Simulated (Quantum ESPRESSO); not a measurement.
## Convergence series on TlP2H5O8 (P1, 32 atoms in the cell)

```yaml
crystal:
  lattice:
    - [5.15350, -3.87400, 0.00000]
    - [5.15350, 3.87400, 0.00000]
    - [-1.80055, 0.00000, 9.43880]
  atoms:
    - { symbol: O, position: [0.26283, 0.42900, 0.92564] }
    - { symbol: O, position: [0.56471, 0.74216, 0.57631] }
    - { symbol: O, position: [0.73895, 0.57171, 0.07950] }
    - { symbol: O, position: [0.43423, 0.26216, 0.42469] }
    - { symbol: H, position: [0.37635, 0.29254, 0.51771] }
    - { symbol: H, position: [0.70254, 0.62620, 0.98025] }
    - { symbol: H, position: [0.63113, 0.70310, 0.48185] }
    - { symbol: H, position: [0.29540, 0.37404, 0.01682] }
    - { symbol: P, position: [0.26162, 0.36756, 0.30630] }
    - { symbol: P, position: [0.62406, 0.74495, 0.19411] }
    - { symbol: P, position: [0.73813, 0.62626, 0.69202] }
    - { symbol: P, position: [0.37401, 0.26175, 0.80483] }
    - { symbol: O, position: [0.04153, 0.31750, 0.32535] }
    - { symbol: O, position: [0.67887, 0.95095, 0.17565] }
    - { symbol: O, position: [0.95618, 0.68186, 0.68097] }
    - { symbol: O, position: [0.31612, 0.04685, 0.82160] }
    - { symbol: O, position: [0.27467, 0.34508, 0.66802] }
    - { symbol: O, position: [0.65248, 0.72542, 0.83099] }
    - { symbol: O, position: [0.72891, 0.65020, 0.33323] }
    - { symbol: O, position: [0.34748, 0.26404, 0.16516] }
    - { symbol: H, position: [0.30421, 0.70416, 0.25157] }
    - { symbol: H, position: [0.70073, 0.30516, 0.75052] }
    - { symbol: H, position: [0.91507, 0.44802, 0.32528] }
    - { symbol: H, position: [0.54794, 0.08494, 0.17353] }
    - { symbol: H, position: [0.07851, 0.55107, 0.67415] }
    - { symbol: H, position: [0.45007, 0.92225, 0.82502] }
    - { symbol: O, position: [0.21891, 0.61740, 0.32813] }
    - { symbol: O, position: [0.37497, 0.77987, 0.17319] }
    - { symbol: O, position: [0.78224, 0.38168, 0.66913] }
    - { symbol: O, position: [0.62764, 0.22053, 0.82925] }
    - { symbol: Tl, position: [0.00166, 0.00054, 0.00242] }
    - { symbol: Tl, position: [0.99784, 0.00105, 0.49679] }
```

Method: LDA (PZ), GBRV 1.5 ultrasoft (LDA) pseudopotentials (plane waves; Quantum ESPRESSO).

The starting cell comes from a database of published, mostly measured structures (it also holds non-ambient and calculated ones), without a prior relaxation at this level. Its atoms were displaced at random from the sites of space group no. 15. Spin-orbit coupling is off. In the base run, forces exceed 1 eV/Å. Another mesh or the band path of this cell gives a smaller gap, so this value is not converged in the mesh.

Held fixed: ecutwfc = 40 Ry; ecutrho = 200 Ry; occupations = smearing; smearing = marzari-vanderbilt; degauss = 0.0036749 Ry; conv_thr = 1e-10 Ry; mixing_beta = 0.4.

One setting was refined from run 1 to run 6; energies are per atom, relative to the last run.

| run | ΔF (meV/atom) | pressure (GPa) | largest force (eV/Å) | gap on the mesh (eV) | k-points | plane waves |
|---|---|---|---|---|---|---|
| 1 | -5.1 | -0.35 | 3.499 | 5.403 | 1 | 10892 |
| 2 | -1.92 | -0.28 | 3.516 | 5.397 | 2 | 10878 |
| 3 | 0.01 | -0.28 | 3.519 | 5.291 | 4 | 10857 |
| 4 | -0.01 | -0.28 | 3.519 | 5.197 | 9 | 10877 |
| 5 | 0.00 | -0.28 | 3.519 | 5.077 | 38 | 10892 |
| 6 | 0.00 | -0.28 | 3.519 | 5.045 | 50 | 10881 |

The swept keyword is K_POINTS, over automatic 1 1 1 1 1 1, automatic 2 2 1 1 1 1, automatic 2 2 2 1 1 1, automatic 3 3 2 1 1 1, automatic 5 5 3 1 1 1, automatic 5 5 4 1 1 1.
